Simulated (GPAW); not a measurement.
# Convergence study of the plane-wave cutoff for Bi (R-3m, 2 atoms in the cell)

```
Bi
1.0
    4.14499    -2.26363     0.00000
    4.14499     2.26363     0.00000
    2.90880     0.00000     3.72073
Bi
2
Direct
  0.23824   0.23824   0.23824
  0.76600   0.76600   0.76600
```

Method of the run: PBEsol, GPAW PAW datasets PBEsol (made by gpaw-setup) (plane waves; GPAW).

Base settings: mode = pw; ecut = 550 eV; xc = PBEsol; kpts = 3 3 3; mesh shift (steps) = 0 0 0; occupations.name = methfessel-paxton; occupations.width = 0.1 eV; occupations.order = 0; nbands = -10; convergence.density = 1e-05 e/electron.

Moved along: nbands, convergence.bands.

The second cell is the first with its lattice scaled by 0.98.

The mesh stays at the base's, so the ladder's end is converged at best in this setting alone.

Only quantities that move along the ladder and can be compared are tabulated.

The count of work is k-points × plane waves × bands × iterations; it is no time. 

The starting cell has typed, rounded lattice constants, without a prior relaxation at this level. Its lattice was rescaled by up to half a per cent. One atom was moved a little off its site on purpose.

Steps (ecut): 190 eV; 220 eV; 250 eV; 275 eV; 300 eV; 330 eV; 385 eV; 440 eV; 495 eV; 550 eV; 605 eV; 660 eV; 740 eV; 825 eV; 960 eV; 1100 eV; 1320 eV.

### Question
What is the coarsest ecut that holds the free energy within 0.5 meV/atom of the last step, with all finer ones?

### Answer
740 eV; the step before is off by 1.0 meV/atom.

### Question
What is the coarsest ecut that holds the forces within 0.01 eV/Å of the last step, with all finer ones?

### Answer
330 eV, at 0.13 of the last step's count of work; the step before is off by 0.020 eV/Å.

### Question
What is the coarsest ecut that holds the pressure within 0.05 GPa of the last step, with all finer ones?

### Answer
550 eV, at 0.22 of the last step's count of work; the step before is off by 0.09 GPa.

| ecut | free energy less the last step's (meV/atom) | energy of the compressed cell less the first (meV/atom) | pressure (GPa) | largest difference of a force vector from the last step's (eV/Å) | count of work / last |
|---|---|---|---|---|---|
| 190 eV | 1750.82 | 12.89 | -2.48 | 0.036 | 0.055 |
| 220 eV | 1568.61 | 13.87 | -7.50 | 0.006 | 0.059 |
| 250 eV | 1195.01 | 11.27 | -11.67 | 0.011 | 0.062 |
| 275 eV | 840.27 | 27.19 | -12.11 | 0.022 | 0.14 |
| 300 eV | 555.47 | -0.45 | -10.56 | 0.020 | 0.12 |
| 330 eV | 298.95 | 2.96 | -7.62 | 0.003 | 0.13 |
| 385 eV | 72.70 | 11.02 | -3.20 | 0.000 | 0.13 |
| 440 eV | 14.88 | 10.21 | -1.41 | 0.003 | 0.21 |
| 495 eV | 3.94 | 10.32 | -0.92 | 0.001 | 0.22 |
| 550 eV | 2.47 | 10.34 | -0.84 | 0.002 | 0.22 |
| 605 eV | 1.76 | 10.33 | -0.85 | 0.002 | 0.56 |
| 660 eV | 1.04 | 10.33 | -0.85 | 0.001 | 0.60 |
| 740 eV | 0.33 | 10.32 | -0.84 | 0.002 | 0.52 |
| 825 eV | 0.04 | 10.32 | -0.83 | 0.003 | 0.81 |
| 960 eV | -0.01 | 10.32 | -0.83 | 0.002 | 0.78 |
| 1100 eV | 0.01 | 10.30 | -0.83 | 0.001 | 0.96 |
| 1320 eV | 0.00 | 10.32 | -0.83 | 0.000 | 1.0 |

The energy difference between the two cells stays within 1 meV/atom of the last step's from 385 eV on, the total only from 740 eV on: much of the error is common to both cells and cancels.

At the lowest cutoff the pressure lies 1.7 GPa under the last step's, the usual sign of Pulay stress in an incomplete plane-wave basis.
